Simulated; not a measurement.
# Antifluorite Na2S

Computed with LDA (PAW).

Run with plane-wave cutoff 520 eV, 10×10×10 k mesh, Fermi–Dirac smearing 0.01 eV, scalar-relativistic PAW data made under PBE.

Cell: measured lattice: a = b = c = 6.526 Å, α = β = γ = 90.00°.

```
Property             Value
--------  ----------------
band gap  2.27 eV (direct)
```

Note: cell and atoms aren't relaxed at this level (pressure -1.9 GPa).

Static lattice: no zero-point or thermal effects.

Cost on a shared machine: around 8 core-seconds (rough).

The program is a code for electronic structure.
